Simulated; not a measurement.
Si under load (space group I4_1/amd), the program with PBEsol with spin-orbit coupling, rigid bands. Condition of this run: uniaxial stress zz = -1 GPa (compression positive) (the target of the relaxation). Band gap 0.40 eV, N_c = 1.95e19 cm⁻³ and N_v = 1.20e19 cm⁻³ at 300 K, conductivity masses along y (a = (0.00, 2.71, 2.74) Å; b = (2.71, 0.00, 2.74) Å; c = (2.71, 2.71, 0.00) Å) of 0.340 mₑ (electrons) and 0.328 mₑ (holes). Take k_BT = 0.02585 eV.

**Question.** What built-in voltage has an abrupt junction with N_A = 1e17 and N_D = 1e17 cm⁻³, all dopants ionised?

**Answer.** V_bi = E_g/e − (k_BT/e) ln(N_c N_v/(N_A N_D)) = 0.40 − 0.02585 × 10.06 = 0.14 V, for the computed gap.

**Question.** What thermal injection velocity √(2k_BT/πm) limits a ballistic channel along the direction named?

**Answer.** 9.23e6 cm/s for electrons and 9.39e6 cm/s for holes, a ratio of √(m_h/m_e) = 0.982, for dilute carriers, with the conductivity mass standing in for the several valleys and bands.

**Question.** Find the intrinsic carrier density and the intrinsic Fermi level.

**Answer.** n_i = √(N_c N_v) exp(−E_g/2k_BT) = 1.53e19 × exp(−7.74) = 6.7e15 cm⁻³. The level lies (k_BT/2) ln(N_v/N_c) = -6 meV from mid-gap (positive towards the conduction band). Each 0.1 eV added to the gap lowers n_i by a factor of 6.9.

PBEsol strongly underestimates silicon's gap, so the real built-in voltage is much higher and the real intrinsic density lower by orders of magnitude. Rigid bands with the computed gap; masses take one relaxation time for all states.
